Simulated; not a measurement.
Starting structure for a constructed model of the (111) surface of fcc Ir, (√3x√3)R30° layer of Sn, one a cell, in the other hollow (bottom of the slab: a bare face, its two planes held).

```yaml
crystal:
  lattice:
    - [4.10580, 2.37048, 0.00000]
    - [-4.10580, 2.37048, 0.00000]
    - [0.00000, 0.00000, 30.00000]
  atoms:
    - { symbol: Ir, position: [0.00000, 0.66667, 0.27283] }
    - { symbol: Ir, position: [0.33333, 0.33333, 0.27283] }
    - { symbol: Ir, position: [0.66667, 0.00000, 0.27283] }
    - { symbol: Ir, position: [0.00000, 0.33333, 0.34733] }
    - { symbol: Ir, position: [0.33333, 0.00000, 0.34733] }
    - { symbol: Ir, position: [0.66667, 0.66667, 0.34733] }
    - { symbol: Ir, position: [0.00000, 0.00000, 0.42183] }
    - { symbol: Ir, position: [0.33333, 0.66667, 0.42183] }
    - { symbol: Ir, position: [0.66667, 0.33333, 0.42183] }
    - { symbol: Ir, position: [0.00000, 0.66667, 0.49633] }
    - { symbol: Ir, position: [0.33333, 0.33333, 0.49633] }
    - { symbol: Ir, position: [0.66667, 0.00000, 0.49633] }
    - { symbol: Ir, position: [0.00000, 0.33333, 0.57082] }
    - { symbol: Ir, position: [0.33333, 0.00000, 0.57082] }
    - { symbol: Ir, position: [0.66667, 0.66667, 0.57082] }
    - { symbol: Ir, position: [0.00000, 0.00000, 0.64532] }
    - { symbol: Ir, position: [0.33333, 0.66667, 0.64532] }
    - { symbol: Ir, position: [0.66667, 0.33333, 0.64532] }
    - { symbol: Sn, position: [0.00000, 0.33333, 0.72717] }
```

All values below come from PBE (plane waves to 420 eV, PAW).

Set-up: 19 atoms, 13.6 Å thick at the start; mesh 9x9x1; 0.1 eV smearing; dipole correction on; 6 atoms held, the rest relaxed; symmetry of the start imposed; no spin, no spin-orbit, no U. Held atoms (counted from 1): 1, 2, 3, 4, 5, 6.

Which atoms move most when this structure relaxes, how far, and what energy is gained?

the energy falls by 0.28 eV. In PBE it is, or lies within 0.01 eV a 1x1 cell of, the lowest of the 2 structures of its composition computed so far; larger cells were not tried. Moves over a fifth of the largest (Å, atoms counted from 1):

```json
[
 {"atom": "Sn19", "Δx": "0.00", "Δy": "0.00", "Δz": "-0.30"}
]
```

Path of the relaxation:

```tsv
step	E − E_final (eV)	largest force component (eV/Å)
1	0.281	1.873
2	0.032	0.350
3	0.009	0.215
4	0.003	0.105
5	0.000	0.020
6	0.000	0.001
```
